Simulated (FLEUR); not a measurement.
**How far to go with the basis cutoff: Os (P-3m1, 2 atoms in the cell)**

```
CELL_PARAMETERS angstrom
      1.35817    -2.35243     0.00000
      1.35817     2.35243     0.00000
      0.00000     0.00000     4.29840
ATOMIC_POSITIONS crystal
  Os 0.33333 0.66667 0.26163
  Os 0.66667 0.33333 0.75000
```

Method of the run: PBE, all-electron FLAPW (FLEUR), scalar-relativistic valence.

Base settings: Kmax = 4.4 1/bohr; GmaxXC = 13.2 1/bohr; xcFunctional = pbe; jspins = 1; l_soc = F; mode = hist; fermiSmearingEnergy = 0.00367493 Htr; mesh (inpgen div1-3) = 5 5 3; inpgen gamma flag = false; Gmax = 13.2 1/bohr.

Moved along: Gmax, GmaxXC.

The second cell is the first with its lattice scaled by 0.98.

The mesh stays at the base's, so the ladder's end is converged at best in this setting alone.

Only quantities that move along the ladder and can be compared are tabulated.

The starting cell has typed, rounded lattice constants, without a prior relaxation at this level. Its lattice was rescaled by up to half a per cent. One atom was moved a little off its site on purpose. Spin polarisation is off. Values depend on the basis (sphere radii, cutoffs, local orbitals), which need not be converged.

Steps (Kmax): 2.6 1/bohr; 2.78 1/bohr; 2.95 1/bohr; 3.11 1/bohr; 3.26 1/bohr; 3.41 1/bohr; 3.68 1/bohr; 3.94 1/bohr; 4.17 1/bohr; 4.4 1/bohr; 4.61 1/bohr; 4.82 1/bohr; 5.11 1/bohr; 5.39 1/bohr; 5.82 1/bohr.

### Question
What is the coarsest Kmax that holds the energy of the compressed cell less the first within 2 meV/atom of the last step, with all finer ones?

### Answer
3.68 1/bohr; the step before is off by 7.3 meV/atom.

### Question
What is the coarsest Kmax that holds the free energy within 5 meV/atom of the last step, with all finer ones?

### Answer
4.61 1/bohr; the step before is off by 7.2 meV/atom.

| Kmax | free energy less the last step's (meV/atom) | energy of the compressed cell less the first (meV/atom) |
|---|---|---|
| 2.6 1/bohr | 6771.66 | -2.59 |
| 2.78 1/bohr | 3620.86 | 154.32 |
| 2.95 1/bohr | 1861.98 | 113.34 |
| 3.11 1/bohr | 896.66 | 251.80 |
| 3.26 1/bohr | 475.96 | 215.09 |
| 3.41 1/bohr | 294.10 | 171.09 |
| 3.68 1/bohr | 110.33 | 177.66 |
| 3.94 1/bohr | 41.70 | 177.74 |
| 4.17 1/bohr | 16.91 | 179.42 |
| 4.4 1/bohr | 7.21 | 178.66 |
| 4.61 1/bohr | 3.71 | 178.60 |
| 4.82 1/bohr | 1.96 | 178.65 |
| 5.11 1/bohr | 0.87 | 178.58 |
| 5.39 1/bohr | 0.38 | 178.50 |
| 5.82 1/bohr | 0.00 | 178.39 |

The energy difference between the two cells stays within 1 meV/atom of the last step's from 4.4 1/bohr on, the total only from 5.11 1/bohr on: much of the error is common to both cells and cancels.
